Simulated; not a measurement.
Consider SnSe in the zinc blende structure (space group F-43m, No. 216; a = 6.6498 Å; a hypothetical phase, not in the database extracts checked; relaxed with 0.1 eV smearing). Axes: x, y, z lie along the cube axes.

Computed with PBEsol, PAW, 420 eV (no spin-orbit coupling).

Perturbation: uniaxial strain ε_yy = −1.41 %, all other strain components held at zero; the atoms relax in the strained cell.

### Question
Predict the stress tensor and what it implies for the stiffness.

### Answer
Stress of the strained cell less that of the base (GPa, compression positive):
```
    0.5     0.0     0.0
    0.0     0.4     0.0
    0.0     0.0     0.5
```

Then −Δσ_ii/ε with ε = -0.0141 gives secant stiffness values (nonlinear terms included at this strain): C22 ≈ 29 GPa, C12 ≈ 35 GPa and C23 ≈ 35 GPa.

An off-diagonal value above the diagonal one breaks a Born criterion: the base is elastically unstable at this level, or the strain is beyond its stable range.

Whether these cells are dynamically stable was not tested. The final runs are not spin-polarised.
